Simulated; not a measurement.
**A computed series for SiC: pressure series**

The parent structure is SiC (space group P6_3mc, No. 186).

```xyz
8
Lattice="3.0781 0.0000 0.0000 -1.5391 2.6657 0.0000 0.0000 0.0000 10.0762" Properties=species:S:1:pos:R:3 pbc="T T T"
Si     0.0000     0.0000     0.0032
Si     0.0000     0.0000     5.0413
Si     1.5391     0.8886     7.5596
Si     0.0000     1.7772     2.5215
C      0.0000     0.0000     8.1905
C      0.0000     0.0000     3.1524
C      1.5391     0.8886     5.6650
C      0.0000     1.7772     0.6269
```

Cell and atoms are relaxed at each pressure.

All numbers come from PBEsol/PAW, no SOC, earlier PAW set.

```csv
P (GPa),V (Å³/atom)
-1.99,10.429
-0.99,10.381
3.00,10.200
6.99,10.033
15.00,9.733
30.00,9.265
50.00,8.770
75.00,8.283
100.00,7.891
```

Problem. Fit a third-order Birch–Murnaghan equation of state.

Solution. Least squares on P(V) = (3B₀/2)[(V₀/V)^(7/3) − (V₀/V)^(5/3)]·[1 + (3/4)(B₀′ − 4)((V₀/V)^(2/3) − 1)] gives V₀ = 10.33 Å³/atom, B₀ = 224 GPa and B₀′ = 3.8.

Load acts through the strain it causes; cell and atoms are relaxed under it. No phonon test of stability was made. Competing high-pressure phases were not computed.
